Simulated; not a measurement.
# Rb: response to strain

Take Rb in the bcc (W type) structure (space group Im-3m, No. 229; relaxed with 0.1 eV smearing) as the base.

Rb is modelled in the cubic space group Im-3m (No. 229), the bcc (W type) structure, Pearson symbol cI2. Lattice parameters: a = b = c = 5.6752 Å, α = β = γ = 90.00°. Rb on 2a is coordinated by 8 Rb at 4.915 Å and 6 Rb at 5.675 Å. (Neighbours: up to the widest gap in distance over summed covalent radii, below 1.35, at either atom.)
(The calculation used a cell of 1 atom; values per cell refer to that cell.)

Strains are applied to the cell and any free atomic positions relax.

The values are results of PBE, PAW, 420 eV (no spin-orbit coupling), not measurements.

Notes on the quantities. energy relative to the base: free energy F.

```
case                      energy relative to the base  pressure  volume per atom
------------------------  ---------------------------  --------  ---------------
base                                       0 meV/atom   0.0 GPa         91.39 Å³
isotropic strain −3.00 %                +6.7 meV/atom   0.3 GPa         83.41 Å³
isotropic strain −2.50 %                +4.6 meV/atom   0.2 GPa         84.71 Å³
isotropic strain −2.00 %                          ___   0.2 GPa         86.02 Å³
isotropic strain −1.50 %                +1.6 meV/atom   0.1 GPa         87.34 Å³
isotropic strain −1.00 %                +0.7 meV/atom   0.1 GPa         88.68 Å³
isotropic strain −0.50 %                +0.2 meV/atom   0.0 GPa         90.03 Å³
isotropic strain +1.00 %                +0.7 meV/atom  -0.1 GPa         94.16 Å³
isotropic strain +2.00 %                +2.8 meV/atom  -0.1 GPa         96.99 Å³
isotropic strain +2.50 %                +4.2 meV/atom  -0.2 GPa         98.42 Å³
```

Question: What belongs in the blanks?

Answer: 
- isotropic strain −2.00 %, energy relative to the base: +2.9 meV/atom

No phonon test of stability was made. The final runs are not spin-polarised.
